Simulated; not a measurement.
Base system: ZnS in the wurtzite structure (space group P6_3mc, No. 186; a = 3.7823 Å, c = 6.2079 Å). Axes: x lies along a and z along c of the hexagonal cell.

All numbers come from PBEsol (PAW, no spin-orbit coupling), earlier PAW set.

Before the change:

| Item | Result |
|---|---|
| Band gap | 2.15 eV |
| Valence-band top at Γ | 0.00, 0.00, -0.09 eV |

It is then changed as follows: a free-standing slab of 2 layers (8 atoms, 4 a layer) is cut normal to the y axis, with 15 Å of vacuum and the in-plane cell held at bulk, and its atoms are relaxed. Each layer consists of two atomic planes, each with one Zn and one S per cell; d12 is the spacing between the outermost two planes, taken from the mean heights of their atoms.

Q: What does the calculation give for the band gap after the change?

A: The band gap rises by 0.21 eV to 2.36 eV.

Q: What happens to the change of the spacing d12 from its bulk value of 1.092 Å?

A: The change of the spacing d12 from its bulk value of 1.092 Å comes out as -22.2 %.

Q: Estimate the effect on the valence-band top at Γ.

A: The valence-band top at Γ (three highest levels, from the VBM) goes from 0.00, 0.00, -0.09 eV to 0.00, -0.44, -0.46 eV.

Q: What does the calculation give for the excess energy per area of both faces after the change?

A: The excess energy per area of both faces (slab less bulk energy over the cell's area: twice a surface energy) comes out as 0.93 J/m².

Slab and bulk use different k-meshes, which limits the precision of the excess energy. Semilocal Kohn–Sham gaps tend to fall short of experiment. Stability against distortions was not tested.
